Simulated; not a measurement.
## Ni3Ge under a change: ↑↑↑↓↓↓ start, q = (0, 0, 1/2), 8 atoms

Take Ni₃Ge in the Cu3Au type structure (space group Pm-3m, No. 221; a = 3.525 Å; non-magnetic; a cell from a computed database, its experimental status unchecked) as the base.

Now apply this change: the moments start antiparallel in the pattern ↑↑↑↓↓↓ in a 8-atom cell (cell doubled with q = (0, 0, 1/2) in the reciprocal basis of the base), and the cell is relaxed again.

Level of theory: plane-wave PAW DFT at the PBEsol level (unnamed code 420 eV), without spin-orbit coupling, earlier PAW set. k-mesh 13×13×13 (Γ-centred); smearing 0.05 eV (Fermi–Dirac).

| quantity | base | changed | shift |
|---|---|---|---|
| volume per atom | 10.95 Å³ | 10.95 Å³ | 0.00 Å³ |
| space group (of the atoms, moments ignored) | Pm-3m (No. 221) | Pm-3m (No. 221) | – |
| shortest interatomic distance | 2.493 Å | 2.493 Å | 0.000 Å |
| energy relative to the base (σ→0) | 0.00 eV/atom | 0.00 eV/atom | 0.00 eV/atom |
| band gap | zero | zero | – |

Final structure:

```yaml
crystal:
  lattice:
    - [3.52535, 0.00000, 0.00000]
    - [0.00000, 3.52535, 0.00000]
    - [0.00000, 0.00000, 3.52535]
  atoms:
    - { symbol: Ni, position: [0.00000, 0.50000, 0.00000] }
    - { symbol: Ni, position: [0.50000, 0.00000, 0.00000] }
    - { symbol: Ni, position: [0.00000, 0.00000, 0.50000] }
    - { symbol: Ge, position: [0.50000, 0.50000, 0.50000] }
```

Whether these cells are dynamically stable was not tested. The starting moments died away in both runs, so the changed cell fell back to the non-magnetic 4-atom base; another magnetic solution may exist. The final runs are not spin-polarised.
